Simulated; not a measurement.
Input and output of a self-consistent single point for a (001) slab of NbH (cut from a parent of space group no. 67; 8 atoms in the cell) (unnamed code).

Method: PBEsol, default PAW files made with PBE (plane waves; the unnamed code).

```yaml
crystal:
  lattice:
    - [3.01298, 0.00000, 0.00000]
    - [-3.77904, 2.91397, 0.00000]
    - [0.00000, 0.00000, 21.36530]
  atoms:
    - { symbol: H, position: [0.50000, 0.25000, 0.38790] }
    - { symbol: H, position: [0.50000, 0.75000, 0.38790] }
    - { symbol: H, position: [0.50000, 0.25000, 0.61209] }
    - { symbol: H, position: [0.50000, 0.75000, 0.61209] }
    - { symbol: Nb, position: [0.00000, 0.25000, 0.44817] }
    - { symbol: Nb, position: [0.00000, 0.75000, 0.32763] }
    - { symbol: Nb, position: [0.00000, 0.25000, 0.67237] }
    - { symbol: Nb, position: [0.00000, 0.75000, 0.55183] }
```

Reference input (self-consistent single point, DFT, PBEsol, plane waves, default PAW files made with PBE): basis.ecutwfc = 420 eV; kpoints.mp_grid.grid = 10 10 1; hamiltonian.xc = pbesol; hamiltonian.pseudopotentials = {kind: paw} (the program's default PAW files); scf.occupations.method = fermi_dirac; scf.occupations.width = 0.1 eV. This run's input differs from it in these lines:

Unnamed-code input:
```diff
@@ -18,3 +18,3 @@
 kpoints:
-  mp_grid: { grid: [10, 10, 1] }
+  mp_grid: { grid: [7, 7, 1] }
 hamiltonian:
```

Output (repeated stretches shortened):

```
SCF iter   1: F=—  HF=-18042.720716 eV  |F-HF|=—  |Δ(HF+E_count)|=         —  Δρ=1.67e-2  dr2=9.55e0  ethr=1.77e-3  ⟨swp⟩=8.4  Hψ=2882  notcnv=0
all-band conjugate gradients solve this SCF's bands
preconditioner: auto → LDOS
SCF iter   2: F=—  HF=-18042.421852 eV  |F-HF|=—  |Δ(HF+E_count)|=   2.99e-1  Δρ=5.17e-3  dr2=2.73e-1  ethr=1.77e-3  ⟨swp⟩=2.1  Hψ=869  notcnv=0
   [... lines left out ...]
SCF iter   6: F=—  HF=-18042.407866 eV  |F-HF|=—  |Δ(HF+E_count)|=   3.14e-5  Δρ=8.29e-5  dr2=3.58e-5  ethr=5.43e-7  ⟨swp⟩=2.1  Hψ=753  notcnv=0
SCF iter   7: F=—  HF=-18042.407808 eV  |F-HF|=—  |Δ(HF+E_count)|=   5.75e-5  Δρ=2.38e-5  dr2=2.21e-6  ethr=6.39e-8  ⟨swp⟩=3.2  Hψ=1177  notcnv=0
SCF iter   8: F=—  HF=-18042.407809 eV  |F-HF|=—  |Δ(HF+E_count)|=   4.87e-7  Δρ=8.66e-6  dr2=3.21e-7  ethr=3.95e-9  ⟨swp⟩=2.1  Hψ=851  notcnv=0
SCF iter   9: F=-18042.407809 eV  HF=-18042.407809 eV  |F-HF|=2.20e-9  |Δ(HF+E_count)|=   1.12e-7  Δρ=1.70e-6  dr2=5.87e-9  ethr=1.79e-10  ⟨swp⟩=8.4  Hψ=2621  notcnv=0
SCF 1 converged in 9 iterations: F = -18042.407809 eV  dr2 = 5.87e-9
Free energy (F): -18042.407809 eV
Internal energy: -18042.224763 eV  (E = F + TS)
E sigma→0 (E₀):  -18042.316286 eV
Entropy (-TS):   -0.183046 eV (-22.881 meV/atom)
Fermi energy:    4.816255 eV
--- Forces (eV/Å), atoms counted from 1 ---
  atom   1  H      0.00000000     0.00000000    -0.28295671
  atom   2  H      0.00000000    -0.00000000    -0.28295671
  atom   3  H     -0.00000000     0.00000000     0.28295671
  atom   4  H     -0.00000000     0.00000000     0.28295671
  atom   5  Nb     0.00000000    -0.00000000    -0.13308379
  atom   6  Nb    -0.00000000    -0.00000000     0.93543910
  atom   7  Nb     0.00000000     0.00000000    -0.93543910
  atom   8  Nb    -0.00000000     0.00000000     0.13308379
--- Stress (GPa, compression-positive) ---
       -5.817954       0.024777       0.000000
        0.024777      -5.804927      -0.000000
        0.000000      -0.000000      -3.317481
  P = ⅓ Tr σ = -4.9801 GPa (-49.801 kbar)
  The stress holds the Pulay correction. Without it, at fixed plane waves, as pw.x and ABINIT print it: P = -5.0278 GPa
```

The run converged in 9 iterations. Against the reference run the free energy rises by 2.9 meV/atom and the largest force stays at 0.935 eV/Å.

The starting cell comes from a database of computed structures (which also holds hypothetical and non-ambient phases and stackings), without a prior relaxation at this level. The slab is cut from that crystal, and its faces are unrelaxed. Its lattice was rescaled by up to half a per cent. Spin polarisation is off.
